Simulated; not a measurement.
Here is the system:

```yaml
crystal:
  lattice:
    - [0.00000, 2.87888, 2.87888]
    - [2.87888, 0.00000, 2.87888]
    - [2.87888, 2.87888, 0.00000]
  atoms:
    - { symbol: Sr, position: [0.00000, 0.00000, 0.00000] }
    - { symbol: F, position: [0.75000, 0.75000, 0.75000] }
    - { symbol: F, position: [0.25000, 0.25000, 0.25000] }
```

Method: PBEsol, rigid bands (plane waves, PAW, scalar-relativistic). How the cell was made: cell and atoms relaxed with PBEsol.

### Question
What conductivity effective mass do dilute holes have at 300 K?

### Answer
2.8 mₑ.

### Question
Predict the electron conductivity mass (n e² τ/σ) at 300 K, by direction if it differs.

### Answer
0.52 mₑ.

### Question
And the band gap?

### Answer
6.90 eV at this level; semilocal functionals usually fall short of the measured gap.

Rigid bands, one relaxation time for all states, no polarons. Spin-orbit coupling is left out; where it splits the top of the valence band it changes the hole mass and lowers the gap by about a third of the splitting.
